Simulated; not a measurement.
## Metal–F bond length (Å) in related cells

A. MgF2 (rutile, P4₂/mnm)
B. ZnF2 (rutile, P4₂/mnm)
C. CuF2 (P2₁/c), parallel moments

Plane-wave PAW calculations with the program, its default PAW set. Each column's cells are at rest at that level. Cells are local rest points, mostly with their start's symmetry. The d electrons get no Hubbard U. Atoms count as bonded under 1.18 times the sum of their covalent radii (1.35 for H and a metal); two metal atoms count in their first shell alone, and not where both have two or more other neighbours (but for close pairs of Ga, In, Hg or Tl). Mean, with the range where bonds differ.

```tsv
system	PBE+D3(BJ)
A	2.007 (1.997 to 2.012)
B	2.057 (2.043 to 2.064)
C	1.946 (1.937 to 1.955)
```

With PBE+D3(BJ) the value is lowest for C and highest for B. The mean for C covers only the four short Cu–F bonds: the two long bonds of its Jahn–Teller-elongated octahedron lie beyond the bonding cutoff, whereas all six bonds count in A and B.
